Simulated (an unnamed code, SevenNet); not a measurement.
For Mo3Ge (Pm-3n, No. 223, 8 atoms in the cell; start mp-494), the machine-learned potential SevenNet-0 (trained on PBE and PBE+U data) gives:

```
Quantity                      Value
-------------------  --------------
lattice parameter a         4.968 Å
formation enthalpy   -0.273 eV/atom
```

Question: What does LDA in the unnamed code (PAW) give for the same quantities?

Answer: 
- lattice constant a: 4.878 Å (drops by 1.8 %)
- formation enthalpy: -0.204 eV/atom (moves by +0.069 eV/atom)

Changes are worked out from the printed values.

Unless a cell is named, each level is at its own relaxed cell (SevenNet-0 15.33, LDA 14.51 Å³/atom).

Caveats: the relaxation could not lower the start's symmetry, so the cell can be a saddle point above a distorted one (SevenNet-0, LDA). The unnamed code's density-functional and Hartree–Fock values are scalar-relativistic unless marked +SOC, with PAW data made under PBE.

A start named mp-… is a Materials Project structure, which need not be a measured phase.

The unnamed code is a first-principles code.
